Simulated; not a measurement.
Consider this model of zinc-blende BP, P on a B site. The frame is taken from a snapshot of dynamics held at 800 K (mean kinetic temperature of the stretch 883 K), run with the CHGNet potential and a short-range wall. The name is that of the starting crystal, which the dynamics can distort; the cell is held at a set size, which can lie a per cent or two off the relaxed lattice, and any defect was built in by hand and is neutral. The stretch lasted under a few ps.

```yaml
crystal:
  lattice:
    - [9.22365, 0.00000, 0.00000]
    - [0.00000, 9.22365, 0.00000]
    - [0.00000, 0.00000, 9.22365]
  atoms:
    - { symbol: B, position: [0.99394, 0.98336, 0.02120] }
    - { symbol: P, position: [0.11504, 0.12825, 0.35821] }
    - { symbol: B, position: [0.02500, 0.27047, 0.23619] }
    - { symbol: P, position: [0.14647, 0.39491, 0.11889] }
    - { symbol: B, position: [0.23292, 0.99430, 0.23622] }
    - { symbol: P, position: [0.36887, 0.11902, 0.12926] }
    - { symbol: B, position: [0.23694, 0.24564, 0.99843] }
    - { symbol: P, position: [0.37254, 0.37499, 0.36869] }
    - { symbol: B, position: [0.98464, 0.01985, 0.49323] }
    - { symbol: P, position: [0.11365, 0.11721, 0.89212] }
    - { symbol: B, position: [0.99725, 0.24984, 0.75576] }
    - { symbol: P, position: [0.12704, 0.37234, 0.61059] }
    - { symbol: B, position: [0.23574, 0.00275, 0.75047] }
    - { symbol: P, position: [0.36281, 0.08800, 0.62181] }
    - { symbol: B, position: [0.24771, 0.25501, 0.49698] }
    - { symbol: P, position: [0.36201, 0.38783, 0.88044] }
    - { symbol: B, position: [0.00180, 0.53137, 0.99592] }
    - { symbol: P, position: [0.12032, 0.63163, 0.36772] }
    - { symbol: B, position: [0.99634, 0.75433, 0.24780] }
    - { symbol: P, position: [0.14323, 0.83655, 0.13307] }
    - { symbol: B, position: [0.28940, 0.53032, 0.25701] }
    - { symbol: P, position: [0.38531, 0.63108, 0.11938] }
    - { symbol: B, position: [0.25776, 0.73017, 0.96867] }
    - { symbol: P, position: [0.36937, 0.87526, 0.36036] }
    - { symbol: B, position: [0.00309, 0.51225, 0.49036] }
    - { symbol: P, position: [0.13517, 0.62384, 0.87571] }
    - { symbol: B, position: [0.00714, 0.74568, 0.75707] }
    - { symbol: P, position: [0.11198, 0.86719, 0.61829] }
    - { symbol: B, position: [0.25719, 0.47080, 0.73800] }
    - { symbol: P, position: [0.36487, 0.61155, 0.62410] }
    - { symbol: B, position: [0.24401, 0.74553, 0.49023] }
    - { symbol: P, position: [0.36748, 0.89707, 0.88646] }
    - { symbol: B, position: [0.50234, 0.00768, 0.99810] }
    - { symbol: P, position: [0.61028, 0.10024, 0.37661] }
    - { symbol: B, position: [0.49988, 0.23067, 0.24540] }
    - { symbol: P, position: [0.61599, 0.36154, 0.13451] }
    - { symbol: B, position: [0.72996, 0.99851, 0.25512] }
    - { symbol: P, position: [0.89341, 0.12788, 0.14226] }
    - { symbol: B, position: [0.77494, 0.24299, 0.00941] }
    - { symbol: P, position: [0.88499, 0.37678, 0.36641] }
    - { symbol: B, position: [0.49819, 0.99464, 0.51319] }
    - { symbol: P, position: [0.66075, 0.12676, 0.89603] }
    - { symbol: P, position: [0.49413, 0.24565, 0.75550] }
    - { symbol: P, position: [0.61538, 0.37085, 0.60230] }
    - { symbol: B, position: [0.76334, 0.99871, 0.75626] }
    - { symbol: P, position: [0.86496, 0.14561, 0.61371] }
    - { symbol: B, position: [0.76615, 0.26208, 0.51038] }
    - { symbol: P, position: [0.89602, 0.37495, 0.91193] }
    - { symbol: B, position: [0.50608, 0.50092, 0.98601] }
    - { symbol: P, position: [0.62300, 0.63539, 0.35486] }
    - { symbol: B, position: [0.47920, 0.76918, 0.23972] }
    - { symbol: P, position: [0.62583, 0.88095, 0.11413] }
    - { symbol: B, position: [0.74121, 0.49356, 0.25881] }
    - { symbol: P, position: [0.87113, 0.63632, 0.11788] }
    - { symbol: B, position: [0.74107, 0.75309, 0.98486] }
    - { symbol: P, position: [0.86565, 0.89827, 0.37464] }
    - { symbol: B, position: [0.50695, 0.51248, 0.49287] }
    - { symbol: P, position: [0.63632, 0.63799, 0.86701] }
    - { symbol: B, position: [0.48905, 0.76843, 0.77628] }
    - { symbol: P, position: [0.61568, 0.86669, 0.64485] }
    - { symbol: B, position: [0.74666, 0.48455, 0.77684] }
    - { symbol: P, position: [0.87830, 0.60505, 0.64221] }
    - { symbol: B, position: [0.73983, 0.74868, 0.50503] }
    - { symbol: P, position: [0.88450, 0.88379, 0.87264] }
```

Method: PBE, scalar-relativistic without spin-orbit coupling (plane waves to 420 eV, PAW). Sampling: a 2×2×2 Γ-centred mesh; Fermi-Dirac width 0.02 eV; no spin polarisation.

### Question
What static pressure (without the ions' kinetic part) does the frame have on this sampling and cutoff?

### Answer
-1.33 GPa

### Question
Which atoms bear the largest forces, and how large is the r.m.s. force component?

### Answer
P46 (7.16 eV/Å along [0.45, -0.58, 0.68]), B23 (6.72 eV/Å along [0.39, 0.50, 0.77]), B47 (5.77 eV/Å along [-0.60, 0.29, -0.74]), B21 (5.07 eV/Å along [-0.84, -0.55, 0.04]), P26 (5.03 eV/Å along [-0.44, -0.38, -0.81]), B51 (4.56 eV/Å along [0.86, -0.36, -0.35]), P14 (4.43 eV/Å along [-0.29, 0.94, -0.16]), P48 (4.41 eV/Å along [-0.35, 0.10, -0.93]). The r.m.s. component is 1.70 eV/Å.
